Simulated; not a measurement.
**OsSb2: pressure series**

Take OsSb₂ (space group Pnnm, No. 58; a = 5.9546 Å, b = 6.6881 Å, c = 3.2045 Å) as the base.

Cell and atoms are relaxed at each pressure.

Levels (PAW): PBEsol (420 eV, no spin-orbit coupling); HSE06 (420 eV, without spin-orbit coupling).

Band gaps by level, all at the geometries relaxed with PBEsol:

```tsv
case	PBEsol	HSE06
base	0.33 eV	0.86 eV
pressure 0.3 GPa	0.33 eV	0.86 eV
pressure 0.7 GPa	0.33 eV	0.86 eV
pressure 1.5 GPa	0.33 eV	0.87 eV
```

Single points use the geometry relaxed with PBEsol. HSE06 was sampled on its mesh, a few special points and the semilocal edge points, so its gap is an upper bound. Spin-orbit coupling, missing from the scalar runs, can matter with Os and Sb. Load acts through the strain it causes; cell and atoms are relaxed under it. Stability against distortions was not tested.
